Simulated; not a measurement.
Consider a (10-10) superlattice of 3 layers of GaP and 1 of GaAs (both in the wurtzite type), in-plane lattice that of GaAs; the cell holds Ga8P6As2 (GaP and GaAs held in this type, which need not be the stable form).

Methods: PBE (plane waves to 420 eV, PAW); HSE06 (plane waves to 420 eV, PAW). Geometries and values that name no level are of the first. Spin–orbit coupling is left out; PBE gaps are too small against experiment. Its k-point mesh 8×5×3, Fermi–Dirac width 0.01 eV. HSE06 ran on meshes of its own (4×3×2); its edges and gaps are taken over the mesh and over extra points off it, mostly where PBE has its edges.

Q: Predict its period and gap.

A: 
```
Quantity                                                                               Result
----------------------------------------------------------------------  ---------------------
period                                                                                13.39 Å
in-plane lattice vector                                                               4.050 Å
strain of bulk GaP held on this lattice, in plane and along the normal  +4.34 %, then -1.96 %
PBE gap of the superlattice over the mesh and listed points off it                    0.61 eV
HSE06 gap of the superlattice over the mesh and listed points off it                  1.45 eV
```
